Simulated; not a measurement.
Consider PtS₂ in the CdI2 type structure (space group P-3m1, No. 164; layered; relaxed with 0.1 eV smearing).

```yaml
crystal:
  lattice:
    - [3.55954, 0.00000, 0.00000]
    - [-1.77977, 3.08266, 0.00000]
    - [0.00000, 0.00000, 4.38228]
  atoms:
    - { symbol: Pt, position: [0.00000, 0.00000, 0.00000] }
    - { symbol: S, position: [0.66667, 0.33333, 0.27136] }
    - { symbol: S, position: [0.33333, 0.66667, 0.72864] }
```

Cartesian axes are those of the cell as printed.

Method: PBEsol-D3(BJ)/PAW, no spin-orbit coupling. This level pulls the layers much closer together than in real PtS₂, a semiconductor, and closes the gap; the strain response below is that of this collapsed state.

Base values:

The pressure is 0.0 GPa.

Modification: biaxial strain +1.71 %, plane normal [001], relaxed out of plane (Cartesian); in-plane vectors clamped, the third vector and the atoms free.

Task: What happens to the pressure?

Result: The pressure (mean of the normal stresses, compression positive) goes from zero to -3.2 GPa.

Task: Predict the new out-of-plane strain.

Result: The out-of-plane strain comes out as -1.85 %.

No phonon test of stability was made. All final runs are without spin polarisation.
